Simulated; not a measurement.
The reference is Mg$_{2}$Sn (space group Fm-3m, No. 225; a = 6.818 Å; relaxed with 0.1 eV smearing). Axes: x, y, z lie along the cube axes.

Structures relaxed with PBE/PAW, scalar-relativistic without spin-orbit coupling.

Base:

Simulated powder pattern, Cu Kα, λ = 1.54184 Å (kinematic, ideal powder, no thermal factors, no anomalous dispersion; the 8 strongest lines at most, above 2 %, up to 2θ = 90°):

```tsv
2θ (°)	I/Imax (%)	hkl
22.59	100	(111)
26.14	16	(200)
37.31	84	(220)
44.05	51	(311)
59.06	21	(331)
67.28	28	(422)
71.97	15	(511)
83.98	15	(531)
```

Modification: the cell is compressed by 2.50 % along z with no lateral relaxation; the atoms relax in the strained cell.

Where do the lines fall after the change?


Simulated powder pattern, Cu Kα, λ = 1.54184 Å (kinematic, ideal powder, no thermal factors, no anomalous dispersion; the 8 strongest lines at most, above 2 %, up to 2θ = 90°):

| 2θ (°) | d (Å) | I/Imax (%) | hkl |
|---|---|---|---|
| 22.79 | 3.902 | 100 | (111) |
| 26.14 | 3.409 | 11 | (200) |
| 37.31 | 2.410 | 29 | (220) |
| 37.81 | 2.380 | 55 | (202) |
| 44.16 | 2.051 | 34 | (311) |
| 45.03 | 2.013 | 16 | (113) |
| 59.86 | 1.545 | 14 | (313) |
| 67.61 | 1.386 | 19 | (422) |

The indices refer to the base's conventional cell; one index is shown for lines that coincide. The space group is now I4/mmm (No. 139).

No phonon test of stability was made.
